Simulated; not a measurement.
**Amorphous silicon (Si72)**

It comes from a melt-quench run on a machine-learned potential (CHGNet), relaxed afterwards by DFT. The hot cell started wider than the set density and was brought back towards it in steps. It is the lowest in DFT energy of 2 quenches. It is a model cell: composition and starting density were chosen by hand, and all elements were melted together. No dispersion term was used. It was annealed in between by ab initio MD, 121 steps of 2.0 fs from 1045 K.

These are PBE, scalar-relativistic without spin-orbit coupling (plane waves to 420 eV, PAW) values and carry that method's errors. Geometry, pressure, stress and energy are those of the PBE run. Its sampling: a 2×2×2 Γ-centred mesh; Fermi-Dirac width 0.05 eV; no spin polarisation. The levels at the Fermi energy are partly filled. A closed spacing in one fast-quenched cell at PBE doesn't show the material to be a metal.

The number of atoms in the cell is 72, the density (held, not predicted) comes out as 2.27 g/cm³ and the volume per atom is 20.57 Å³. The pressure on a 2×2×2 Γ-centred mesh comes out as -0.58 GPa, the largest force and stress component on that mesh (the relaxation ran on one k-point at (1/4, 1/4, 1/4)) is 0.19 eV/Å and 1.5 GPa and the energy relative to silicon (lowest mix at this level among the phases computed, not always the ambient ones) is 328 meV/atom. The gap on a 2×2×2 Γ-centred mesh (PBE) is within the smearing (under twice its width).

Cut-offs for bonds: Si-Si 2.72 Å.

```
Item                                                     Value
-----------------------  -------------------------------------
Mean coordination of Si   4.11 (1 with 3, 62 with 4, 9 with 5)
Mean Si-Si bond          2.411 Å (spread 0.070 Å, 148 counted)
Bond angle at Si                     mean 107.6°, spread 18.5°
```

Its density started from a set value of 2.27 g/cm³. The simulated quench (nominally 230 K/ps over its main leg) is rapid and tends to freeze in more defects than a deposited or slowly cooled glass has. A cell of this size samples the disorder only roughly. The volume was held where the preparation left it, at a PBE pressure of -0.6 GPa (tension). Stress components on the final sampling reach 1.5 GPa. On a 2×2×2 Γ-centred mesh force components of up to 0.19 eV/Å stay, since the relaxation ran on one k-point at (1/4, 1/4, 1/4).
